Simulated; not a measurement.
Input for Ta 2H with hex-I1-pair stacking, 10 layers (in a parent form that need not be the stable one):

Input:
```yaml
crystal:
  lattice:
    - [2.901202391, -0.000000027, 0.0]
    - [-1.45060117, 2.512514985, 0.0]
    - [0.0, 0.0, 25.705748094]
  atoms:
    - { symbol: Ta, position: [0.0, 0.0, 0.0] }
    - { symbol: Ta, position: [0.3333333, 0.6666667, 0.1] }
    - { symbol: Ta, position: [0.0, 0.0, 0.2] }
    - { symbol: Ta, position: [0.3333333, 0.6666667, 0.3] }
    - { symbol: Ta, position: [0.0, 0.0, 0.4] }
    - { symbol: Ta, position: [0.6666667, 1.3333333, 0.5] }
    - { symbol: Ta, position: [0.0, 0.0, 0.6] }
    - { symbol: Ta, position: [0.6666667, 1.3333333, 0.7] }
    - { symbol: Ta, position: [0.0, 0.0, 0.8] }
    - { symbol: Ta, position: [0.6666667, 1.3333333, 0.9] }
basis:
  ecutwfc: 420
  ecutrho_ratio: 4
  xc_grid: 2
kpoints:
  mp_grid: { grid: [21, 21, 2] }
hamiltonian:
  xc: pbe
  dispersion: none
  pseudopotentials: { kind: paw }
scf:
  n_extra_bands: 23
  occupations: { method: fermi_dirac, width: 0.05 }
output:
  forces: true
  stress: true
relax:
  f_tol: 0.01
  max_steps: 60
  cell: { fix: [a, b, gamma], stress_tol: 0.03 }
```

These are PBE (plane waves to 420 eV, PAW) values and carry that method's errors. Scalar-relativistic, without spin–orbit coupling; the runs are not spin-polarised. Its k-point mesh 21×21×2, Fermi–Dirac width 0.05 eV.

### Question
What does the end of the output print (band table and long remarks left out, numbers rounded to eight decimals)?

### Answer
```
SCF converged after 7 iterations
Free energy (F): -99319.847155 eV
Harris-Foulkes:  -99319.847155 eV  (|F-HF|=2.91e-11)
Internal energy: -99319.745176 eV  (E = F + TS)
E sigma→0 (E₀):  -99319.796166 eV
Entropy (-TS):   -0.101979 eV (-10.198 meV/atom)
Fermi energy:    18.222049 eV
--- Per-component energies (eV) ---
  E_band       = -1136.298076
  E_kinetic    = 3652.136702
  E_local      = -5727.623630  (includes V_loc(G=0)·N_el)
  E_nonlocal   = 145.700272
  E_hartree    = 1978.232355
  E_xc         = -2181.245265
  E_vxc        = -2035.976935  (∫ρ·V_xc dr)
  E_paw        = -83964.527232  (= ΣΔE_a)
  E_vpaw       = -1127.000695  (= ΣTr[D̂ρ^β])
  E_aug_tail   = 0.001503  (compensation charges beyond the density's cutoff)
  E_ewald      = -13222.419880
  E_smearing   = -0.101979  (= −TS)
  E_closure    = 0.000000  (closes the sum)
  Σ components = -99319.847155   (vs F -99319.847155, Δ=0.00e0)
--- Forces (eV/Å), atoms counted from 1 ---
  atom   1  Ta    0.00000000     0.00000000    -0.00000108
  atom   2  Ta     0.00000000    0.00000000    -0.00057705
  atom   3  Ta     0.00000000     0.00000000    0.00000000
  atom   4  Ta     0.00000000    0.00000000     0.00057705
  atom   5  Ta    0.00000000     0.00000000     0.00000108
  atom   6  Ta     0.00000000     0.00000000    -0.00056978
  atom   7  Ta     0.00000000    0.00000000     0.00052223
  atom   8  Ta     0.00000000     0.00000000    0.00000000
  atom   9  Ta     0.00000000    0.00000000    -0.00052223
  atom  10  Ta     0.00000000     0.00000000     0.00056978
  max |Σ_I F_I| component: 4.48e-17 eV/Å
--- Stress (GPa, compression-positive) ---
        0.540831       0.000000       0.000000
        0.000000       0.540831       0.000000
        0.000000       0.000000      -0.001983
  P = ⅓ Tr σ = 0.3599 GPa (3.599 kbar)
--- Relaxed structure (3 steps of the walk, 2 accepted, 1 SCFs on fresh bases) ---
  F+E_penalty+E_count = -99319.84715509 eV   max|allowed force component| = 5.771e-4 eV/Å   (the final SCF, on the basis selected at the relaxed cell)
  cell:  # Å, volume = 187.1966 Å³
    - [2.90120239, -2.82224318e-8, 0.0]
    - [-1.45060117, 2.51251499, 0.0]
    - [0.0, 0.0, 25.68096019]
  atoms:
    - { symbol: Ta, position: [0.0, 0.0, 7.35178535e-5] }
    - { symbol: Ta, position: [0.33333333, 0.66666667, 0.09999566] }
    - { symbol: Ta, position: [0.0, 0.0, 0.20000000] }
    - { symbol: Ta, position: [0.33333333, 0.66666667, 0.30000434] }
    - { symbol: Ta, position: [0.0, 0.0, 0.39992648] }
    - { symbol: Ta, position: [0.66666667, 1.33333333, 0.49985350] }
    - { symbol: Ta, position: [0.0, 0.0, 0.59989588] }
    - { symbol: Ta, position: [0.66666667, 1.33333333, 0.7] }
    - { symbol: Ta, position: [0.0, 0.0, 0.80010412] }
    - { symbol: Ta, position: [0.66666667, 1.33333333, 0.90014650] }
```

Cost: about 6 core-minutes (a rough figure).
